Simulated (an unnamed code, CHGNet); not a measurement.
ZrSiO4 (I4₁/amd, No. 141): properties by level of theory

```csv
level (code),lattice parameter a (Å),c axis length (Å)
CHGNet-r²SCAN,6.610,6.006
LDA (unnamed code),6.562,5.935
PBE (unnamed code),6.678,6.024
PBEsol (unnamed code),6.616,5.977
r²SCAN (unnamed code),6.624,5.989
r²SCAN+rVV10 (unnamed code),6.607,5.984
```

The unnamed code's density-functional and Hartree–Fock values are scalar-relativistic unless marked +SOC, with PAW data made under PBE.

Static lattice: no zero-point or thermal effects.

The unnamed code is an electronic-structure program.
